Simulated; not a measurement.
# H interstitial (orthorhombic CsPbBr3 host)

Level of theory: PBE, PAW (plane waves to 420 eV). Cell: 80 sites, 2×1×2 repeats of a cell of 20 atoms; final energies on a 1×2×1 shifted mesh. Site at the start: void with 3Br1Pb nearest. Energies of charged states are corrected for periodic images (point charge plus alignment at distant sites). Dielectric constants: PBE linear response of the host. Host gap at this level: 2.12 eV. A cell of this size leaves errors of a few tenths of an eV.  Spin–orbit coupling is left out, which matters for these heavy elements. Each state is the lowest found from its start.

The name describes the start; the neighbours show where the atoms ended.

Charges with a result: +1, 0, −1. Others weren't obtained, and one of them could lie lower, also by skipping a charge.

```csv
charge,moment (μB),point group,largest move off a lattice site (Å),neighbours of the last H atom of the defect at the end (Å),image correction with alignment (eV)
+1,not spin-polarised,C1,0.57,"Br 1.63, Br 1.83, Pb 2.92, Cs 3.43",0.07
0*,1.0,C1,0.55,"Br 1.64, Br 1.81, Pb 2.91, Cs 3.43",–
−1*,not spin-polarised,C1,0.54,"Br 1.69, Br 1.76, Pb 2.89, Cs 3.43",–
```

* At this level the carrier isn't localised at the defect: at charge 0 electrons occupy the conduction band; at charge −1 electrons occupy the conduction band. Such a state is shallow or no state of the defect, and this cell gives it no level. H stays between two Br atoms at all three charges. A hydride ion bound to Pb isn't among these states and could lie lower at charge −1.

Point groups are those of the whole cell at tolerances of 0.03 and 0.1 Å ("near" where only the looser one holds); none is given for unsettled states.

No other site or start that was run ended lower by more than 0.1 eV.

Flagged in the runs: a host whose relaxation on this sampling wasn't shown to rest, a strain field that reaches the edge of the cell.
